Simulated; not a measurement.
Cell of AlN-ML on WS2 (WS2 trigonal-prismatic (1H); facing Al atop S, held by symmetry; AlN-ML a predicted or substrate-bound sheet, here free; layers strained to one cell), with its geometry taken from a PBE+D3(BJ) run:

```
CELL_PARAMETERS angstrom
      3.15936     0.00000     0.00000
     -1.57968     2.73608     0.00000
      0.00000     0.00000    24.49000
ATOMIC_POSITIONS crystal
  S  0.66667 0.33333 0.37572
  W  0.33333 0.66667 0.44012
  S  0.66667 0.33333 0.50424
  Al 0.66667 0.33333 0.61897
  N  0.00000 0.00000 0.62077
```

These are PBE+D3(BJ) with spin-orbit coupling (plane waves to 420 eV, PAW) values and carry that method's errors.  Its k-point mesh 12×12×1, Fermi–Dirac width 0.01 eV. A dipole correction is on.

Give the plane-averaged electrostatic potential energy of an electron along the normal (the smooth PAW potential), about its mean over the cell, from 5 Å under the lowest atom to 5 Å over the highest.

(z (Å), V (eV)): (4.218, 3.61); (4.354, 3.61); (4.626, 3.61); (4.762, 3.61); (4.898, 3.61); (5.170, 3.61); (5.306, 3.61); (5.442, 3.61); (5.714, 3.61); (5.850, 3.61); (5.986, 3.61); (6.122, 3.61); (6.395, 3.60); (6.531, 3.60); (6.667, 3.59); (6.939, 3.57); (7.075, 3.55); (7.211, 3.51); (7.483, 3.38); (7.619, 3.26); (7.755, 3.08); (8.027, 2.34); (8.163, 1.66); (8.299, 0.59); (8.571, -3.51); (8.708, -6.00); (8.844, -7.95); (8.980, -9.17); (9.252, -10.17); (9.388, -10.25); (9.524, -10.05); (9.796, -8.83); (9.932, -8.88); (10.068, -10.23); (10.340, -15.22); (10.476, -17.53); (10.612, -19.16); (10.884, -19.62); (11.020, -18.39); (11.157, -16.37); (11.429, -11.31); (11.565, -9.48); (11.701, -8.89); (11.973, -9.98); (12.109, -10.30); (12.245, -10.31); (12.381, -10.08); (12.653, -8.60); (12.789, -6.95); (12.925, -4.61); (13.197, -0.10); (13.333, 1.14); (13.469, 1.85); (13.742, 2.27); (13.878, 2.08); (14.014, 1.62); (14.286, -0.43); (14.422, -2.10); (14.558, -4.19); (14.830, -8.97); (14.966, -10.93); (15.102, -12.14); (15.374, -11.52); (15.510, -9.75); (15.646, -7.28); (15.782, -4.49); (16.055, -0.04); (16.191, 1.27); (16.327, 2.14); (16.599, 3.13); (16.735, 3.40); (16.871, 3.59); (17.143, 3.80); (17.279, 3.86); (17.415, 3.91); (17.687, 3.95); (17.823, 3.97); (17.959, 3.98); (18.231, 3.99); (18.367, 3.99); (18.504, 3.99); (18.640, 3.99); (18.912, 3.99); (19.048, 3.99); (19.184, 3.99); (19.456, 3.99); (19.592, 3.99); (19.728, 4.00); (20.000, 4.00); (20.136, 4.00)
